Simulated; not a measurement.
The slab is Si(111) 1x1 surface, 6 top atoms, 3 bilayers, bottom bilayer H-capped and fixed, every top atom capped by Br; cell 11.5 x 6.6 Å; about 7 Å thick over the host's atoms, 18 atoms held. The numbers are results of PBE-D3(BJ) (plane waves to 420 eV, PAW), not measurements. k mesh 1 x 2 x 1. Some slab states were started with spin and the others were run without it. No spin-orbit coupling. Slab thickness, cell and mesh are as stated and are not converged limits. Energies are static: no zero-point or thermal part. Each state was relaxed from one prepared geometry.

One SiCl3 a cell is brought to Si(111):Br. Relaxed result near the molecule:

```
atom    x (Å)  y (Å)   z (Å)
------  -----  -----  ------
Br(31)  5.765  3.395  12.899
Si(d0)  5.702  3.212  15.090
Cl(d1)  7.343  2.186  15.742
Cl(d2)  4.016  2.203  15.648
Cl(d3)  5.688  5.076  15.923
```

### Question
What is the energy of this relaxed state against the free SiCl3 and the slab before, how much of it is dispersion, and what has happened to Br(31)?

### Answer
-0.90 eV (negative: downhill); the D3 term gives -0.30 eV of it, the free SiCl3 being spin-polarised. SiCl3 has pulled Br(31) off its surface Si: the Br(31)-Si(d0) bond is 2.20 Å, and the product is a SiCl3Br molecule lying over a surface Si that has lost its cap. The energy is thus that of Br abstraction, not of SiCl3 bonding to the surface.
